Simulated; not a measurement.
free sheet of monolayer 1T PtS2: Pt16S32, 3 atomic planes, area 177 Å², cell height 15.5 Å with vacuum; both faces free, started from the relaxed sheet, in-plane cell fixed at 1.000 times the relaxed lattice. Calculation: PBE (plane waves, PAW). Mean temperature 300 K, 9.6 ps sampled after 4.2 ps of Langevin dynamics; k-points: Γ only; no spin polarisation or spin-orbit coupling.

A denser in-plane k-mesh moves the forces of one frame by 0.03 eV/Å rms. Bonds are counted up to Pt-S 2.81 Å; heights count from the centre of mass. The 4×4 cell leaves out ripples longer than itself, so the rms motion normal to the sheet would be larger in a wider cell.

```tsv
plane (from the bottom)	atoms	start height (Å)	mean height (Å)	spread of site heights (Å)	rms motion, normal (Å)	rms motion, in plane (Å)	in-plane shift from the start (Å)	coordination
1	S16	-1.23	-1.24	0.00	0.07	0.06	0.00	3.0
2	Pt16	0.00	0.00	?	?	?	?	?
3	S16	1.23	1.24	0.00	0.07	0.06	0.00	3.0
```

Some entries are withheld; supply them.


- 2, spread of site heights (Å): 0.00
- 2, rms motion, normal (Å): 0.07
- 2, rms motion, in plane (Å): 0.04
- 2, in-plane shift from the start (Å): 0.00
- 2, coordination: 6.0
